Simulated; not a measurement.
We consider SiF₄ (I-43m, No. 217, 5 atoms in the cell), described by r²SCAN0 (PAW).

Numerical settings: plane-wave cutoff 520 eV, 6×6×6 k mesh, Fermi–Dirac smearing 0.01 eV, scalar-relativistic PAW data made under PBE.

Cell (measured lattice):

```cif
data_F4Si
_chemical_formula_sum 'Si1 F4'
_space_group_name_H-M_alt 'P 1'
_space_group_IT_number 1
_cell_length_a 4.72727
_cell_length_b 4.72727
_cell_length_c 4.72727
_cell_angle_alpha 109.471
_cell_angle_beta 109.471
_cell_angle_gamma 109.471
loop_
_space_group_symop_operation_xyz
  'x, y, z'
loop_
_atom_site_label
_atom_site_type_symbol
_atom_site_fract_x
_atom_site_fract_y
_atom_site_fract_z
_atom_site_occupancy
Si1 Si 0.00000 0.00000 0.00000 1
F1 F 0.67000 0.67000 0.67000 1
F2 F 0.00000 0.00000 0.33000 1
F3 F 0.00000 0.33000 0.00000 1
F4 F 0.33000 0.00000 0.00000 1
```

**Question.** Predict the band gap and smallest direct gap on the k points sampled.

**Answer.** 
band gap: 11.68 eV (on the SCF k mesh) (indirect)
smallest direct gap on the k points sampled: 12.24 eV

Note: cell and atoms aren't relaxed at this level (largest force component 0.25 eV/Å, pressure -2.1 GPa).

Static lattice: no zero-point or thermal effects.

It cost roughly 2.3 core-minutes of CPU time.

The program is a code for electronic structure.
